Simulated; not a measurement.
Start of a relaxation of (CaS)6/(ScAs)6 rock salt (001) superlattice on ScAs (ScAs held in this type, which need not be the stable form):

```
CELL_PARAMETERS angstrom
      3.87812     0.00000     0.00000
      0.00000     3.87812     0.00000
      0.00000     0.00000    34.06339
ATOMIC_POSITIONS crystal
  Ca 0.00000 0.00000 0.00000
  S  0.50000 0.50000 0.00000
  Ca 0.50000 0.50000 0.08620
  S  0.00000 0.00000 0.08620
  Ca 0.00000 0.00000 0.17240
  S  0.50000 0.50000 0.17240
  Ca 0.50000 0.50000 0.25860
  S  0.00000 0.00000 0.25860
  Ca 0.00000 0.00000 0.34480
  S  0.50000 0.50000 0.34480
  Ca 0.50000 0.50000 0.43099
  S  0.00000 0.00000 0.43099
  Sc 0.00000 0.00000 0.51433
  As 0.50000 0.50000 0.51433
  Sc 0.50000 0.50000 0.59480
  As 0.00000 0.00000 0.59480
  Sc 0.00000 0.00000 0.67526
  As 0.50000 0.50000 0.67526
  Sc 0.50000 0.50000 0.75573
  As 0.00000 0.00000 0.75573
  Sc 0.00000 0.00000 0.83620
  As 0.50000 0.50000 0.83620
  Sc 0.50000 0.50000 0.91667
  As 0.00000 0.00000 0.91667
```

All values below come from PBE (plane waves to 420 eV, PAW). Scalar-relativistic, without spin–orbit coupling. Its k-point mesh 10×10×1, Fermi–Dirac width 0.05 eV.

Held fixed: cell quantities a, b, angles; free forces relaxed under 0.02 eV/Å.

### Question
What does it relax into, and how much energy is released?

### Answer
The energy falls by 0.044 eV, and the end has space group P4/nmm, which the start had and the run cannot lower.

```
CELL_PARAMETERS angstrom
      3.87812     0.00000     0.00000
      0.00000     3.87812     0.00000
      0.00000     0.00000    33.91596
ATOMIC_POSITIONS crystal
  Ca 0.00000 0.00000 0.00240
  S  0.50000 0.50000 0.00049
  Ca 0.50000 0.50000 0.08692
  S  0.00000 0.00000 0.08741
  Ca 0.00000 0.00000 0.17281
  S  0.50000 0.50000 0.17262
  Ca 0.50000 0.50000 0.25819
  S  0.00000 0.00000 0.25837
  Ca 0.00000 0.00000 0.34408
  S  0.50000 0.50000 0.34358
  Ca 0.50000 0.50000 0.42859
  S  0.00000 0.00000 0.43050
  Sc 0.00000 0.00000 0.51253
  As 0.50000 0.50000 0.51404
  Sc 0.50000 0.50000 0.59456
  As 0.00000 0.00000 0.59377
  Sc 0.00000 0.00000 0.67484
  As 0.50000 0.50000 0.67524
  Sc 0.50000 0.50000 0.75615
  As 0.00000 0.00000 0.75575
  Sc 0.00000 0.00000 0.83643
  As 0.50000 0.50000 0.83723
  Sc 0.50000 0.50000 0.91846
  As 0.00000 0.00000 0.91695
```
